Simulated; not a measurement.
Start from Cs$_{2}$AgBiBr$_{6}$ (space group Fm-3m, No. 225; a = 11.479 Å). Axes: x, y, z lie along the cube axes.

The values are results of PBE (PAW, spin-orbit coupling left out), not measurements.

Base values:

| Quantity | Value |
|---|---|
| Smallest direct gap | 2.30 eV |

One thing is altered: compressive biaxial strain of 0.63 % in the plane normal to [111], as in epitaxy on a mismatched substrate; the out-of-plane cell vector and the atoms relax.

Q: Estimate the effect on the out-of-plane strain, smallest direct gap and valley order.

A: The out-of-plane strain comes out as +0.68 %; the smallest direct gap is still 2.30 eV; the valley order (the lowest conduction-band minima on the path, energy above the VBM, named in the base's zone) comes out as L along [1-1-1] 1.31 eV; L along [111] 1.33 eV; a point along [1-10], about 0.3 Å⁻¹ from Γ 2.00 eV; U along [10-1] 2.29 eV.

With Bi present, leaving out spin-orbit coupling can change the band edges. No phonon test of stability was made.
